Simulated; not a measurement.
The reference is CuNi₃N in the anti-perovskite structure (space group Pm-3m, No. 221; a = 3.684 Å; non-magnetic; a cell from a computed database, its experimental status unchecked).

The values are results of an electronic-structure code, PBEsol, PAW, cutoff 420 eV, no spin-orbit coupling, not measurements.

One change was made to it. Results:

| quantity | base | after |
|---|---|---|
| lattice parameter a | 3.684 Å | 3.676 Å |
| band gap | zero | zero |

Problem. Which of these changes matches the shifts?
A. pressure 7.5 GPa
B. pressure 1.5 GPa
C. pressure 10 GPa

Solution. B, pressure 1.5 GPa. For comparison, the lattice parameter a in the other runs: pressure 7.5 GPa gives 3.647 Å; pressure 10 GPa gives 3.636 Å.

Load acts through the strain it causes; cell and atoms are relaxed under it. Stability against distortions was not tested. No other phases were tried under pressure. Seeded moments were not kept for the base. The final runs are not spin-polarised.
